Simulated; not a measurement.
Take TlCl in the CsCl type structure (space group Pm-3m, No. 221; a = 3.900 Å) as the base. Axes: x, y, z lie along the cube axes.

Method: PBE, without spin-orbit coupling.

Perturbation: an isotropic linear strain of −0.50 %, atoms relaxed at fixed cell.

### Question
Predict the stress tensor and what it implies for the stiffness.

### Answer
Stress of the strained cell less that of the base (GPa, compression positive):
```
   0.35    0.00    0.00
   0.00    0.35    0.00
   0.00    0.00    0.35
```

Then B = −ΔP/(ΔV/V₀) with ΔV/V₀ = -0.0149 gives secant stiffness values (nonlinear terms included at this strain): B ≈ 23 GPa.

Whether these cells are dynamically stable was not tested.
